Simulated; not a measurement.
**Ca₂FeH₆ (space group Fm-3m, No. 225; non-magnetic; a cell from a computed database, its experimental status unchecked)**

```cif
data_H24Ca8Fe4
_chemical_formula_sum 'Ca8 Fe4 H24'
_space_group_name_H-M_alt 'Fm-3m'
_space_group_IT_number 225
_space_group_name_Hall '-F 4 2 3'
_cell_length_a 6.98113
_cell_length_b 6.98113
_cell_length_c 6.98113
_cell_angle_alpha 90.000
_cell_angle_beta 90.000
_cell_angle_gamma 90.000
loop_
_atom_site_label
_atom_site_type_symbol
_atom_site_symmetry_multiplicity
_atom_site_Wyckoff_symbol
_atom_site_fract_x
_atom_site_fract_y
_atom_site_fract_z
_atom_site_occupancy
Ca1 Ca 8 c 0.25000 0.25000 0.25000 1
Fe1 Fe 4 a 0.00000 0.00000 0.00000 1
H1 H 24 e 0.00000 0.00000 0.22830 1
```
(The calculation used a cell of 9 atoms; values per cell refer to that cell.)

Level of theory: Kohn–Sham DFT with the r2SCAN functional, run with PAW and 500 eV plane waves, no spin-orbit coupling. k-mesh 8×8×8 (Γ-centred); smearing 0.05 eV (Fermi–Dirac).

| Item | Result |
|---|---|
| Volume per atom | 9.45 Å³ |
| Density | 2.77 g/cm³ |
| Band gap | 2.05 eV, indirect, W → X |
| Electron mass | 0.87 mₑ along k, 1.2 mₑ across |
| Lowest conduction-band minima above the VBM | X along ⟨100⟩ 2.05 eV; a point along ⟨111⟩, about 0.6 Å⁻¹ from Γ 3.38 eV |
| Total energy | -914.485 eV/atom (σ→0; compares only within this code and set-up) |

Masses are band curvatures over ±0.01 Å⁻¹ around the edge. Along k means along the line from Γ to the band edge. No phonon test of stability was made. Starting moments died away, wholly or in part, for the base; another magnetic solution may exist. All final runs are without spin polarisation.
